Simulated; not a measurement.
The reference is Rh in the fcc (Cu type) structure (space group Fm-3m, No. 225; a = 3.8320 Å; relaxed with 0.1 eV smearing). Axes: x, y, z lie along the cube axes.

All numbers come from Kohn–Sham DFT with the PBE functional, run with PAW and 420 eV plane waves, no SOC.

It is then changed as follows: uniaxial strain ε_zz = −1.50 %, all other strain components held at zero, atoms relaxed at fixed cell.

Problem. Predict the stress tensor and what it implies for the stiffness.

Solution. Stress of the strained cell less that of the base (GPa, compression positive):
```
    2.9     0.0     0.0
    0.0     2.9     0.0
    0.0     0.0     6.4
```

Then −Δσ_ii/ε with ε = -0.0150 gives secant stiffness values (nonlinear terms included at this strain): C33 ≈ 426 GPa, C13 ≈ 191 GPa and C23 ≈ 191 GPa.

As a check, the harmonic strain energy −½ V₀ Δσ:ε is 4.2 meV/atom; the computed energy rise is 4.1 meV/atom.

Whether these cells are dynamically stable was not tested. The final runs are not spin-polarised.
